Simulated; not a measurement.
Results of r²SCAN+rVV10 (plane waves, PAW) for KNbO3 (model structure, started from the tetragonal perovskite type, P4mm, No. 99, 5 atoms in the cell; like a known high-temperature phase).

Settings: plane-wave cutoff 560 eV, 8×8×8 k mesh, Fermi–Dirac smearing 0.01 eV, no spin polarisation, scalar-relativistic PAW data made under PBE.

Cell (relaxed at this level):

```
CELL_PARAMETERS angstrom
      3.97013     0.00000     0.00000
      0.00000     3.97013     0.00000
      0.00000     0.00000     4.07269
ATOMIC_POSITIONS crystal
  Nb 0.50000 0.50000 0.44983
  K  0.00000 0.00000 0.93330
  O  0.50000 0.50000 0.90500
  O  0.50000 0.00000 0.40894
  O  0.00000 0.50000 0.40894
```

**Question.** Predict the band gap.

**Answer.** 
- band gap = 2.01 eV (on the SCF k mesh)

Note: held by symmetry at 0 K, a high-temperature phase can be a saddle point.

Spin–orbit coupling is not included.

Static lattice: no zero-point or thermal effects.

A model structure was made by putting elements into a prototype or built by hand; here it ended with the formula and space group of a phase in our tables.
